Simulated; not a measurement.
Subject: the formation energy of ZnS (wurtzite, P6₃mc) from the elements. Reaction: S (Fddd) + Zn (hcp) → ZnS (wurtzite). The sign is products less reactants. The value is per atom of the solid.

ZnS (wurtzite, P6₃mc), 4 atoms in the cell, k-point mesh 12×12×6 on the run's own vectors.
```yaml
crystal:
  lattice:
    - [3.79489, 0.00000, 0.00000]
    - [-1.89745, 3.28647, 0.00000]
    - [0.00000, 0.00000, 6.23468]
  atoms:
    - { symbol: Zn, position: [0.33333, 0.66667, 0.00054] }
    - { symbol: Zn, position: [0.66667, 0.33333, 0.50054] }
    - { symbol: S, position: [0.33333, 0.66667, 0.37446] }
    - { symbol: S, position: [0.66667, 0.33333, 0.87446] }
```

S (Fddd), 32 atoms in the cell, k-point mesh 4×4×4 on the run's own vectors. Conventional cell: a = 10.325 Å, b = 12.697 Å, c = 24.379 Å, α = β = γ = 90.00°.

Zn (hcp, P6₃/mmc), 2 atoms in the cell, k-point mesh 30×30×12 on the run's own vectors. Conventional cell: a = b = 2.618 Å, c = 4.804 Å, α = β = 90.00°, γ = 120.00°.

Plane-wave PAW calculations with the program, its PAW set soft_1, cutoff 500 eV. The structures are at rest with PBE+D3(BJ); other levels are single points on them. Neutral cells; Fermi-Dirac smearing of at most 0.10 eV in the solids, energies taken to zero width. The lattices are those relaxed with PBE+D3(BJ), so at other levels the solids can be strained, which adds to the spread. Larger cells are relaxed from a start prepared with the learned potential CHGNet, on a coarser mesh till forces fall under 0.03 eV/Å, which some starts already meet. A dispersion term (D3(BJ), or D4 for r2SCAN) was computed beside these levels and is taken off wherever the name lacks it. Space groups of crystals are read within 0.01 Å. No zero-point or thermal terms. Cells are local rest points, mostly with their start's symmetry.

What value does r2SCAN+D4 give?

-0.99 eV/atom, for S (Fddd) + Zn (hcp) → ZnS (wurtzite).

How does the value move with the functional?


```csv
Functional,value (eV/atom),less r2SCAN+D4
r2SCAN,-0.98,0.01
```

The levels shown span only 0.01 eV/atom, too little to tell them apart.
